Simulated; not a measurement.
Checking a run of the unnamed code on the (101) slab of CsPbCl3 (cut from a parent of space group no. 221; 10 atoms in the cell). The aim is a self-consistent single point with DFT, PBEsol, plane waves, PAW files made with PBE.

Cell that was meant: a = 5.6798 Å, b = 8.0325 Å, c = 20.0244 Å, α = 90.00°, β = 90.00°, γ = 90.00°.

Part of the input:

Unnamed-code input:
```yaml
    kind: paw
scf:
  occupations:
    method: gaussian
    width: 0.05 Ry
output:
  forces: true
  eigenvalues: true
```

The program printed (abridged):

```
WARN basis.ecutwfc = 420 eV, the default
WARN dft: RAYON_NUM_THREADS=1 ignored (pool sized by the plan → 1); use --threads N
   [... lines left out ...]
PAW frozen core: Cl, regenerated for the run's functional, and the local potential with it
Initial density: superposition of atomic densities (neutral atoms: chi_scale 0, normalization atom)
Initial wavefunctions: pseudopotential atomic-orbital guess
Eigensolver: davidson
Functional: x = pbesol(κ = 0.804, μ = 0.12345679012345678), c = pbesol(β = 0.046)
SCF iter   1: F=—  HF=-41066.935932 eV  |F-HF|=—  |Δ(HF+E_count)|=         —  Δρ=1.72e-2  dr2=1.31e1  ethr=3.10e-3  ⟨swp⟩=12.5  Hψ=1512  notcnv=0
all-band conjugate gradients solve this SCF's bands
preconditioner: auto → Resta (q_TF=auto, 1.847 Å⁻¹)
   [... lines left out ...]
SCF iter  10: F=—  HF=-41062.904154 eV  |F-HF|=—  |Δ(HF+E_count)|=   8.41e-5  Δρ=8.95e-6  dr2=3.73e-6  ethr=1.26e-8  ⟨swp⟩=2.2  Hψ=360  notcnv=0  defer=27
SCF iter  11: F=—  HF=-41062.904154 eV  |F-HF|=—  |Δ(HF+E_count)|=   9.69e-8  Δρ=4.59e-6  dr2=8.98e-7  ethr=4.24e-9  ⟨swp⟩=2.8  Hψ=323  notcnv=0  defer=27
SCF iter  12: F=-41062.904154 eV  HF=-41062.904154 eV  |F-HF|=5.12e-9  |Δ(HF+E_count)|=   3.73e-8  Δρ=1.26e-6  dr2=2.99e-8  ethr=1.14e-10  ⟨swp⟩=19.8  Hψ=2094  notcnv=0
SCF 1 converged in 12 iterations: F = -41062.904154 eV  dr2 = 2.99e-8
Free energy (F): -41062.904154 eV
Internal energy: -41062.420904 eV  (E = F + TS)
E sigma→0 (E₀):  -41062.662529 eV
Entropy (-TS):   -0.483250 eV (-48.325 meV/atom)
Fermi energy:    -1.081682 eV
--- Forces (eV/Å), atoms counted from 1 ---
  atom   1  Cs    -0.02382715    -0.00103120    -0.55618531
  atom   2  Cs    -0.01789957    -0.03552301    -0.77132884
  atom   3  Pb     0.10123503    -0.00620639    -2.58610733
  atom   4  Pb    -0.08557561     0.11268469    -1.02621410
  atom   5  Cl     0.03558628    -0.21659492     0.85824816
  atom   6  Cl    -0.12987459    -0.01789818     0.52958958
  atom   7  Cl    -0.01309545     0.24333290     0.90842227
   [... lines left out ...]
  atom  10  Cl    -0.01083877     0.82971681     1.24384148
--- Stress (GPa, compression-positive) ---
       -0.347537       0.050202       0.012882
        0.050202      -0.697324       0.000333
        0.012882       0.000333      -0.990257
  P = ⅓ Tr σ = -0.6784 GPa (-6.784 kbar)
  The stress holds the Pulay correction. Without it, at fixed plane waves, as pw.x and ABINIT print it: P = -0.6812 GPa
```

Q: Is this run sound? If not, what is wrong?

A: The run is not sound. The fault is a smearing width that is far too large. A width of many tenths of an electronvolt moves electrons far across the Fermi level or the gap, and the free energy and its derivatives carry a large smearing term. To fix it, use a width small against the gap or band features. The run converged in 12 iterations without an error; against the sound input the free energy drops by 16.1 meV/atom and the largest force goes from 2.989 to 2.588 eV/Å.

The sound input it was made from differs as follows (other fixes are possible):
```diff
-    method: gaussian
-    width: 0.05 Ry
+    method: fermi_dirac
+    width: 0.0073 Ry
```

With that input, the run converged in 11 iterations: free energy E − TS (on the zero of these files) -41062.7432 eV; gap on the k-point mesh 0.70 eV; pressure averaged over the cell with its vacuum -0.80 GPa; largest force (vector length) 2.989 eV/Å (DFT, PBEsol, plane waves, PAW files made with PBE).

On the sound input: the starting cell comes from a database of computed structures (which also holds hypothetical and non-ambient phases and stackings), without a prior relaxation at this level. The slab is cut from that crystal, and its faces are unrelaxed. Its atoms were displaced at random. Spin-orbit coupling is off. Spin polarisation is off, though cut faces can carry moments; a gap of a slab can lie between surface states. The two faces of this cut differ, and no dipole correction was used. Forces in this geometry exceed 1 eV/Å.
